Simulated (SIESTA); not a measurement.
Band structure of AuZn (P1, 2 atoms in the cell).

```xyz
2
Lattice="3.1500 0.0000 0.0000 0.0000 3.1500 0.0000 0.0000 0.0000 3.1500" Properties=species:S:1:pos:R:3 pbc="T T T"
Zn     1.5335     1.5650     1.5629
Au     0.0415     0.0100     0.0121
```

Level of theory: GGA PBE, numerical atomic orbitals DZP, PseudoDojo PBE standard norm-conserving potentials (rewritten from UPF to PSML) in SIESTA.

Settings: XC.functional = GGA; XC.authors = PBE; potentials = PseudoDojo PBE standard; PAO.BasisSize = DZP; PAO.EnergyShift = 0.01 Ry; MeshCutoff = 400 Ry; kgrid.MonkhorstPack = 8 8 8; OccupationFunction = MP; OccupationMPOrder = 0; ElectronicTemperature = 2320.9 K; MaxSCFIterations = 150; SCF.Mixer.Method = Pulay; SCF.Mixer.Weight = 0.25; SCF.Mixer.History = 6.

The starting cell has typed, rounded lattice constants, without a prior relaxation at this level. Its atoms were displaced at random from the sites of space group no. 221. Spin-orbit coupling is off. Values carry the incompleteness of an atom-centred basis.

Levels in eV from the Fermi level, bands 16 to 21:
| point | 16 | 17 | 18 | 19 | 20 | 21 |
|---|---|---|---|---|---|---|
| Γ | -5.50 | -3.83 | -3.83 | -3.82 | 5.24 | 5.24 |
| X | -5.37 | -4.97 | -4.93 | -3.97 | -2.41 | 11.79 |
| M | -4.18 | -4.17 | -3.22 | -1.90 | -1.89 | 0.93 |
| R | -6.43 | -3.17 | -3.16 | 1.66 | 3.77 | 3.78 |

Bands cross the Fermi level along this path, so the cell is metallic at this level.

Higher empty bands are left out: an atom-centred basis made for the valence describes them poorly.
